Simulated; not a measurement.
Mg₂Ge under load (space group I4/mmm), r2SCAN with spin-orbit coupling, rigid bands. Condition of this run: uniaxial stress zz = 1 GPa (compression positive) (the target of the relaxation). Band gap 0.33 eV, N_c = 5.30e18 cm⁻³ and N_v = 1.22e19 cm⁻³ at 300 K, conductivity masses along y (a = (0.00, 3.19, 3.16) Å; b = (3.19, 0.00, 3.16) Å; c = (3.19, 3.19, 0.00) Å) of 0.236 mₑ (electrons) and 0.457 mₑ (holes). Take k_BT = 0.02585 eV.

Q: What built-in voltage has an abrupt junction with N_A = 1e17 and N_D = 1e18 cm⁻³, all dopants ionised?

A: V_bi = E_g/e − (k_BT/e) ln(N_c N_v/(N_A N_D)) = 0.33 − 0.02585 × 6.47 = 0.16 V, for the computed gap.

Q: Find the intrinsic carrier density and the intrinsic Fermi level.

A: n_i = √(N_c N_v) exp(−E_g/2k_BT) = 8.04e18 × exp(−6.38) = 1.4e16 cm⁻³. The level lies (k_BT/2) ln(N_v/N_c) = 11 meV from mid-gap (positive towards the conduction band). Each 0.1 eV added to the gap lowers n_i by a factor of 6.9.

Q: What thermal injection velocity √(2k_BT/πm) limits a ballistic channel along the direction named?

A: 1.11e7 cm/s for electrons and 7.96e6 cm/s for holes, a ratio of √(m_h/m_e) = 1.39, for dilute carriers.

Rigid bands with the computed gap; masses take one relaxation time for all states.
